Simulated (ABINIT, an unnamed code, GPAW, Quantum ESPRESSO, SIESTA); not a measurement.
**One structure in several programs: MoSi2 (P1, 3 atoms in the cell)**

Self-consistent single point, at a second geometry (lattice scaled by 0.98). First geometry:

```xyz
3
Lattice="-1.6050 1.6050 3.9250 1.6050 -1.6050 3.9250 1.6050 1.6050 -3.9250" Properties=species:S:1:pos:R:3 pbc="T T T"
Si     0.0045    -0.0325     5.1948
Si    -0.0812     0.0058     2.6720
Mo     0.0767     0.0267    -0.0168
```

Shared settings, as the unnamed code writes them: kpoints.mp_grid.grid = 7 7 9; scf.occupations.method = gaussian; scf.occupations.width = 0.0073 Ry. Potentials and cutoffs stand in the table.

```csv
code,model,ΔF from the first geometry (meV/atom),pressure (GPa),largest force (eV/Å),cutoff
GPAW,"PBE, GPAW PAW datasets PBE (gpaw-data 1.0.1)",58.0,19.82,1.910,600 eV
SIESTA,"GGA PBE, numerical atomic orbitals DZP, PseudoDojo PBE standard norm-conserving potentials (rewritten from UPF to PSML)",60.0,20.08,1.939,grid 300 Ry
unnamed code,"PBE, default PAW files",54.5,18.94,1.867,30.9 Ry
Quantum ESPRESSO,"PBE, GBRV 1.5 ultrasoft (PBE) pseudopotentials",53.4,18.66,1.864,40 Ry
ABINIT,"PBE, PAW (JTH v2.0 PBE PAW)",55.1,19.10,1.874,20 Ha
```

Size of the force on each atom (eV/Å): Sizes of forces hide their directions.

| code | Si1 | Si2 | Mo3 |
|---|---|---|---|
| GPAW | 0.923 | 1.910 | 1.740 |
| SIESTA | 0.946 | 1.939 | 1.742 |
| unnamed code | 0.898 | 1.867 | 1.705 |
| Quantum ESPRESSO | 0.897 | 1.864 | 1.701 |
| ABINIT | 0.901 | 1.874 | 1.713 |

On the unnamed code's run: spin polarisation is off.

The spread over the programs that give each value: ΔF from the first geometry within 6.6 meV/atom; pressure within 1.42 GPa; largest force within 0.075 eV/Å.

SIESTA uses small atom-centred bases, whose incompleteness enters pressures, forces and empty levels differently from a plane-wave cutoff. The unnamed code's pressure is given at a fixed set of plane waves, as the other plane-wave codes print theirs; with its correction for the finite basis it is 18.98 GPa. In the pressure, SIESTA (by 1.06) lies more than 1 GPa from the median of the plane-wave programs.

The starting cell has typed, rounded lattice constants, without a prior relaxation at this level. Its atoms were displaced at random from the sites of space group no. 139. For this run, on top of that: lattice scaled by 0.98.

Left out of this page: Elk (not drawn, or without a comparable value).

Keys are those of the unnamed code.
